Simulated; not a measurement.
Consider Lu in the hcp (Mg type) structure (space group P6_3/mmc, No. 194; a = 3.504 Å, c = 5.452 Å).

The other end (x = 1) is Ta in the hcp (Mg type) structure (space group P6_3/mmc, No. 194; a model cell, its experimental status unchecked): 18.48 Å³/atom, gap zero; this end may not be an ambient phase.

Method: r2SCAN (PAW; 500 eV plane waves; no SOC).

For the base:

```
Property            Value
---------------  --------
Volume per atom  28.99 Å³
```

Modification: a fraction x = 0.625 of the Lu sites is given to Ta, ordered in a cell of 8 atoms (starting symmetry P-6m2) and fully relaxed.

Tabulated Pauling electronegativity and covalent radius: Lu 1.27, 1.87 Å; Ta 1.50, 1.70 Å.

Starting cell:

```
CELL_PARAMETERS angstrom
      0.00000     0.00000    -5.00471
     -3.21667    -5.57143     0.00000
     -3.21667     5.57143     0.00000
ATOMIC_POSITIONS crystal
  Ta 0.25000 0.83333 0.16667
  Ta 0.25000 0.83333 0.66667
  Ta 0.25000 0.33333 0.66667
  Ta 0.25000 0.33333 0.16667
  Lu 0.75000 0.66667 0.83333
  Ta 0.75000 0.66667 0.33333
  Lu 0.75000 0.16667 0.33333
  Lu 0.75000 0.16667 0.83333
```

### Question
Estimate the effect on the mixing energy and volume per atom.

### Answer
The mixing energy amounts to +0.19 eV/atom (to 0.01 eV only: unlike meshes or grids) (against an end that may be hypothetical); the volume per atom drops by 7.95 Å³ (28.99 Å³ → 21.04 Å³).

These are small ordered cells, not random alloys; other orderings at the same x differ. Whether these cells are dynamically stable was not tested. All final runs are without spin polarisation. This is not the structure that Ta has at room temperature and ambient pressure.
